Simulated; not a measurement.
The parent structure is KNbO3 in the cubic perovskite structure (space group Pm-3m, No. 221; a = 3.996 Å). Axes: x, y, z lie along the cube axes.

Method: r2SCAN (plane waves to 500 eV, PAW, no spin-orbit coupling).

Modification: the cell is scaled by 1.0150 in all directions, atoms relaxed at fixed cell.

### Question
Predict the stress tensor and what it implies for the stiffness.

### Answer
Stress of the strained cell less that of the base (GPa, compression positive):
```
  -7.89    0.00    0.00
   0.00   -7.89    0.00
   0.00    0.00   -7.89
```

Then B = −ΔP/(ΔV/V₀) with ΔV/V₀ = 0.0457 gives secant stiffness values (nonlinear terms included at this strain): B ≈ 173 GPa.

As a check, the harmonic strain energy −½ V₀ Δσ:ε is 14 meV/atom; the computed energy rise is 15 meV/atom.

No phonon test of stability was made. Many cubic perovskites are stable only at high temperature; tilts and polar distortions were not tested. This is not the structure that KNbO3 has at room temperature and ambient pressure.

The program is a code for electronic structure.
